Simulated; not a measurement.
**ZrN: biaxial strain +1.17 %, plane normal [001], relaxed out of plane**

Base system: ZrN in the rock salt structure (space group Fm-3m, No. 225; a = 4.5868 Å; relaxed with 0.1 eV smearing). Axes: x, y, z lie along the cube axes.

It is then changed as follows: biaxial strain +1.17 %, plane normal [001], relaxed out of plane (Cartesian); in-plane vectors clamped, the third vector and the atoms free.

Calculations: r2SCAN (PAW; 500 eV plane waves; spin-orbit coupling left out), earlier PAW set. Γ-centred 22×22×22 mesh, Fermi–Dirac width 0.1 eV.

```json
[
 {"quantity": "space group", "base": "Fm-3m (No. 225)", "changed": "I4/mmm (No. 139)", "shift": "–"},
 {"quantity": "shortest interatomic distance", "base": "2.293 Å", "changed": "2.282 Å", "shift": "-0.011 Å"},
 {"quantity": "energy relative to the base (free energy F)", "base": "0 meV/atom", "changed": "+6.1 meV/atom", "shift": "+6.1 meV/atom"},
 {"quantity": "pressure (mean of the normal stresses, compression positive)", "base": "0.0 GPa", "changed": "-4.5 GPa", "shift": "-4.5 GPa"},
 {"quantity": "band gap", "base": "zero", "changed": "zero", "shift": "–"},
 {"quantity": "out-of-plane strain", "base": "–", "changed": "-0.49 %", "shift": "–"},
 {"quantity": "ratio −ε⊥/ε∥", "base": "–", "changed": "0.42", "shift": "–"},
 {"quantity": "mean in-plane stress (compression positive)", "base": "–", "changed": "-6.7 GPa", "shift": "–"}
]
```

Cost of the whole job for the changed cell (relaxation, final SCF and bands): around 60 core-seconds (rough).

Stability against distortions was not tested. All final runs are without spin polarisation. An odd electron count without spin: ZrN.
